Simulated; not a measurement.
# (CdSe)1/(CdTe)3 wurtzite (10-10) superlattice on CdTe (CdTe held in this type, which need not be the stable form)

A (10-10) superlattice of 1 layers of CdSe and 3 of CdTe (both in the wurtzite type), in-plane lattice that of CdTe; the cell holds Cd8Se2Te6 (CdTe held in this type, which need not be the stable form).

The numbers are results of PBE (plane waves to 420 eV, PAW), not measurements. Spin–orbit coupling is left out; with elements this heavy it can move edges by tenths of an eV. Its k-point mesh 5×3×2, Fermi–Dirac width 0.01 eV.

| Item | Result |
|---|---|
| period | 15.69 Å |
| in-plane lattice vector | 4.675 Å |
| strain of bulk CdSe held on this lattice, in plane and along the normal | +6.66 and +7.14 %, then -6.32 % |
| PBE gap of the superlattice over the mesh and listed points off it | 0.40 eV |

```
CELL_PARAMETERS angstrom
      4.67520     0.00000     0.00000
      0.00000     7.66540     0.00000
      0.00000     0.00000    15.68680
ATOMIC_POSITIONS crystal
  Cd 0.00000 0.02005 0.00436
  Se 0.00000 0.38142 0.00514
  Cd 0.50000 0.52005 0.07234
  Se 0.50000 0.88142 0.07156
  Cd 0.50000 0.99365 0.23407
  Te 0.50000 0.37132 0.24004
  Cd 0.00000 0.49694 0.32570
  Te 0.00000 0.87167 0.32151
  Cd 0.00000 0.99738 0.49346
  Te 0.00000 0.37157 0.49742
  Cd 0.50000 0.49738 0.58323
  Te 0.50000 0.87157 0.57927
  Cd 0.50000 0.99694 0.75099
  Te 0.50000 0.37167 0.75518
  Cd 0.00000 0.49365 0.84263
  Te 0.00000 0.87132 0.83666
```
